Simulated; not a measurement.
Base system: RbBr in the rock salt structure (space group Fm-3m, No. 225; a = 7.0177 Å). Axes: x, y, z lie along the cube axes.

Computed with PBE, no spin-orbit coupling.

Free-standing slabs (2 atom(s) a layer) normal to the z axis with 15 Å of vacuum; in-plane cell held at bulk.

One change was made to it. Results:

```
quantity                          base        after
-----------------------------  -------  -----------
shortest interatomic distance  3.509 Å      3.461 Å
band gap                       4.19 eV      4.19 eV
gap character                        –  direct at Γ
```

Which of these changes matches the shifts?
A) 3 layers
B) 1 layer
C) 2 layers

A, 3 layers. For comparison, the band gap in the other runs: 1 layer gives 4.06 eV; 2 layers gives 4.23 eV.

Whether these cells are dynamically stable was not tested. k-point labels follow each cell's own Brillouin zone.
